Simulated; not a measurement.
A user runs the unnamed code on the (001) slab of NiO (cut from a parent of space group no. 225; 8 atoms in the cell) and asks whether the run is sound. The aim is a self-consistent single point with DFT, PBE, plane waves, PAW files.

Cell that was meant: a = 2.9873 Å, b = 4.2247 Å, c = 16.2700 Å, α = 90.00°, β = 90.00°, γ = 135.00°.

Part of the input:

```yaml
crystal:
  lattice:
    - [1.580828, 0.000000, 0.000000]
    - [-1.580828, 1.580828, 0.000000]
    - [0.000000, 0.000000, 8.609713]
  atoms:
    - { symbol: Ni, position: [0.000000, 0.000000, 0.435771], spin: 2.0 }
    - { symbol: Ni, position: [1.000000, 0.500000, 0.307314], spin: 2.0 }
```

Output, abridged:

```
Pseudopotentials: kind: paw
Pseudopotential: Ni, paw, valence charge 18
Pseudopotential: O, paw, valence charge 6
   [... lines left out ...]
Magnetic group: BNS 129.411 (UNI 1071), of the structure as read, at distance tolerance 2.8e-5 Å
k-points: 15 of 81
Initial density: superposition of atomic densities (chi_scale 0.1, normalization cell, long waves kept (reshape's long-wave potential 0.65 eV rms))
Starting moments: Σ|m| = 8 μB on 4 of 8 sites
Initial wavefunctions: pseudopotential atomic-orbital guess
Eigensolver: davidson
Functional: x = pbe(κ = 0.804, μ = 0.2195149727645171), c = pbe(β = 0.06672455060314922)
SCF iter   1: F=—  HF=-24441.193483 eV  |F-HF|=—  |Δ(HF+E_count)|=         —  Δρ=9.60e-1 (↑5.59e-1 ↓9.60e-1)  dr2=9.78e1  dr2_m=3.49e1  M=0.130 μB ∫|m|=0.244 μB  β_m=0.30  ethr=3.10e-3  ⟨swp⟩=36.9  Hψ=30172  notcnv=0  defer=25
Mixer restart at iter 1: flushing history
all-band conjugate gradients solve this SCF's bands
preconditioner: auto → none
   [... lines left out ...]
SCF iter  24: F=—  HF=-24999.946456 eV  |F-HF|=—  |Δ(HF+E_count)|=   2.36e-9  Δρ=2.10e-6 (↑1.95e-6 ↓2.10e-6)  dr2=2.13e-8  dr2_m=1.26e-10  M=-0.000 μB ∫|m|=0.000 μB  β_m=0.61  ethr=9.01e-12  ⟨swp⟩=13.4  Hψ=14360  notcnv=0
SCF iter  25: F=-24999.946456 eV  HF=-24999.946456 eV  |F-HF|=1.78e-8  |Δ(HF+E_count)|=   3.69e-9  Δρ=1.81e-6 (↑1.81e-6 ↓1.76e-6)  dr2=1.94e-8  dr2_m=2.23e-11  M=-0.000 μB ∫|m|=0.000 μB  ethr=9.01e-12  ⟨swp⟩=12.7  Hψ=13168  notcnv=0
SCF 1 converged in 25 iterations: F = -24999.946456 eV  dr2 = 1.94e-8
WARN: the starting moments were not kept: the SCF closed with an absolute magnetisation of 1.4e-4 μB, where they sum to 8 μB in size (4 sites) …
   [... lines left out ...]
Absolute magnetization: 0.0001 μB (∫|ρ↑−ρ↓|, with the PAW one-centre terms)
Free energy (F): -24999.946456 eV
Fermi energy:    58.031297 eV
   [... lines left out ...]
  atom   8  O      0.00000000     0.00000000    -2.44074404
--- Stress (GPa, compression-positive) ---
     8494.123569       0.000000       0.000000
        0.000000    8494.123569       0.000000
        0.000000       0.000000    6786.326887
  P = ⅓ Tr σ = 7924.8580 GPa (79248.580 kbar)
  The stress holds the Pulay correction. Without it, at fixed plane waves, as pw.x and ABINIT print it: P = 7662.3891 GPa
```

Problem. Is anything amiss in this input, and did it matter?

Solution. The run is not sound. The fault is this: lattice multiplied by the bohr radius once too often. 1 bohr is 0.529 Å, so a mix-up scales every length by 1.89 or 0.529 and the volume by 6.75 or 0.148. To fix it, give the lengths in the unit that the key or card expects. The run converged in 25 iterations without an error; against the sound input the free energy rises by 77.8 eV/atom, the largest force goes from 0.424 to 167.0 eV/Å and the size of the net moment goes from 0.90 to 0.00 μB/atom.

The sound input it was made from differs as follows (other fixes are possible):
```diff
-    - [1.580828, 0.000000, 0.000000]
-    - [-1.580828, 1.580828, 0.000000]
-    - [0.000000, 0.000000, 8.609713]
+    - [2.987332, 0.000000, 0.000000]
+    - [-2.987332, 2.987332, 0.000000]
+    - [0.000000, 0.000000, 16.270000]
```

With that input, the run converged in 13 iterations: free energy E − TS (on the zero of these files) -25622.0002 eV; Fermi level (on the code's own zero) 4.85 eV; pressure averaged over the cell with its vacuum -3.35 GPa; largest force (vector length) 0.424 eV/Å; size of the cell's spin moment 7.23 μB (DFT, PBE, plane waves, PAW files).

On the sound input: the starting cell has typed, rounded lattice constants, without a prior relaxation at this level. The slab is cut from that crystal, and its faces are unrelaxed. Its lattice was rescaled in the plane by a random factor within 2.5 % of one. The magnetic order is ferromagnetic, as in the typed start, whereas bulk NiO is an antiferromagnet; other orders were not searched systematically. The program warned that, by what it read of turns of the moments, another magnetic order lies lower.

These are the values that this program gave, and no reference: magnetic slabs can end in a higher state.
